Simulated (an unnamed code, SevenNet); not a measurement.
# Ladder of methods for the formation enthalpy of CsCl-type TiCo

Reference value: -0.428 ± 0.009 eV/atom (measured, 298 K, copied from a table, unchecked, not corrected to a static lattice; as tabulated in Wang et al. (2021), doi:10.1038/s41598-021-94550-5).

```tsv
level (code)	value (eV/atom)
SevenNet-l3i5	-0.437
LDA (unnamed code)	[?]
PBE (unnamed code)	-0.381
PBE-D4 (unnamed code)	-0.376
r²SCAN (unnamed code)	[?]
B3LYP (VWN-RPA form) (unnamed code)	-0.182
```

Question: Some entries are withheld; supply them.

Answer: 
- LDA (unnamed code), value (eV/atom): -0.450
- r²SCAN (unnamed code), value (eV/atom): -0.271

Differences against the reference: SevenNet-l3i5 -0.009 eV/atom, LDA -0.022 eV/atom, PBE +0.047 eV/atom, PBE-D4 +0.052 eV/atom, r²SCAN +0.157 eV/atom, B3LYP (VWN-RPA form) +0.246 eV/atom.

Once the reference is moved by up to 0.100 eV/atom (a margin picked here for doubts on the reference and the settings, and for temperature and zero-point motion) and values within 0.010 eV/atom count as equal, the nearest can be SevenNet-l3i5 (-0.009 eV/atom), LDA (-0.022 eV/atom), PBE (+0.047 eV/atom), PBE-D4 (+0.052 eV/atom) or r²SCAN (+0.157 eV/atom).

The reference isn't brought to a static lattice, while the calculations are for one, so the differences are not the levels' errors alone.  B3LYP (VWN-RPA form): the run has no spin polarisation, so it can have missed a magnetic state. Each level is taken at its own relaxed cell. Cutoffs differ between the levels. The unnamed code's density-functional and Hartree–Fock values are scalar-relativistic unless marked +SOC, with PAW data made under PBE.

Machine-learned potentials (SevenNet-l3i5) are trained on DFT data: a solid inside that data is no test of them.

Differences are worked out from the printed values.
